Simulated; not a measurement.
Levels about the gap of amorphous B60O90 (150 atoms in a cell of 2032 Å³, 1.71 g/cm³; zone centre alone, so wide bands show as single levels with stretches between that a denser mesh fills), at the geometry that PBE-D3(BJ) relaxed, where it gives 0.0 GPa on a denser mesh. The participation number counts the atoms over which a state spreads; weights are charges in smoothed Voronoi cells. The levels come from a single point, so bond lengths are those of that geometry. Method of the levels: PBE-D3(BJ), scalar-relativistic without spin-orbit coupling. Sampling: the zone centre alone; Fermi-Dirac width 0.02 eV; no spin polarisation. At PBE the levels at both edges of the gap are localised (band-tail or defect states), and the nearest spread-out levels lie 6.2 eV apart at the zone centre.

A CHGNet melt-quench gave the starting glass, which DFT then relaxed. O atoms were pushed apart under 1.9 Å during the dynamics, to hinder bonds among them. The hot cell started wider than the set density and was brought back towards it in steps. It is the lowest in DFT energy of 4 quenches. It is a model cell: composition and starting density were chosen by hand, and all elements were melted together. The geometry includes D3(BJ) dispersion. Its density started from a set value of 1.83 and ended at 1.71 g/cm³. The simulated quench (nominally 170 K/ps over its main leg) is rapid and tends to freeze in more defects than a deposited or slowly cooled glass has. A cell of this size samples the disorder only roughly. Volume and shape were free in the relaxation.

| E - E(highest filled), eV | filling | participation number | largest on | weight O | weight B |
|---|---|---|---|---|---|
| -0.71 | filled | 12.1 | O, 2 neighbours | 0.92 | 0.08 |
| -0.64 | filled | 17.0 | O, 2 neighbours | 0.93 | 0.07 |
| -0.61 | filled | 14.4 | O, 2 neighbours | 0.92 | 0.08 |
| -0.49 | filled | 10.4 | O, 2 neighbours | 0.92 | 0.08 |
| -0.30 | filled | 4.3 | O, 2 neighbours | 0.91 | 0.09 |
| -0.03 | filled | 7.3 | O, 2 neighbours | 0.91 | 0.09 |
| 0.00 | filled | 5.2 | O, 2 neighbours | 0.93 | 0.07 |
| 4.84 | empty | 10.1 | B, 3 neighbours | 0.34 | 0.66 |
| 5.28 | empty | 67.1 | B, 3 neighbours | 0.50 | 0.50 |
| 5.30 | empty | 72.2 | B, 3 neighbours | 0.48 | 0.52 |
| 5.41 | empty | 44.0 | B, 3 neighbours | 0.32 | 0.68 |
| 5.46 | empty | 33.7 | B, 3 neighbours | 0.31 | 0.69 |
| 5.56 | empty | 36.1 | B, 3 neighbours | 0.32 | 0.68 |
| 5.59 | empty | 34.0 | B, 3 neighbours | 0.32 | 0.68 |

Most localised among these is the filled level at -0.30 eV, on a O atom, which has 2 neighbours (B 1.35 Å, B 1.45 Å).
